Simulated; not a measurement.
# Effect of Hf → La on Hf

Base system: Hf in the hcp (Mg type) structure (space group P6_3/mmc, No. 194; a = 3.1978 Å, c = 5.0474 Å).

Perturbation: every Hf is replaced by La, then cell and atoms are relaxed.

Method: r2SCAN, PAW, cutoff 500 eV, spin-orbit coupling left out, earlier PAW set. k-mesh 14×14×8 (Γ-centred); smearing 0.05 eV (Fermi–Dirac), for the changed cell.

| quantity | base | changed | shift |
|---|---|---|---|
| volume per atom | 22.35 Å³ | 37.99 Å³ | +15.64 Å³ |
| density | 13.26 g/cm³ | 6.07 g/cm³ | -7.19 g/cm³ |
| lattice parameter a | 3.198 Å | 3.814 Å | +0.616 Å |
| c/a ratio | 1.578 | 1.582 | +0.0034 |
| space group | P6_3/mmc (No. 194) | P6_3/mmc (No. 194) | – |
| shortest interatomic distance | 3.127 Å | 3.734 Å | +0.607 Å |
| band gap | zero | zero | – |

Final structure:

```
La
1.0
    3.81369     0.00000     0.00000
   -1.90685     3.30276     0.00000
    0.00000     0.00000     6.03259
La
2
Cartesian
  0.00000   2.20184   4.52445
  1.90685   1.10092   1.50815
```

The La cell keeps the hcp stacking of Hf and is hypothetical: lanthanum's stable structure at ambient conditions is double hcp. Stability against distortions was not tested. All final runs are without spin polarisation.
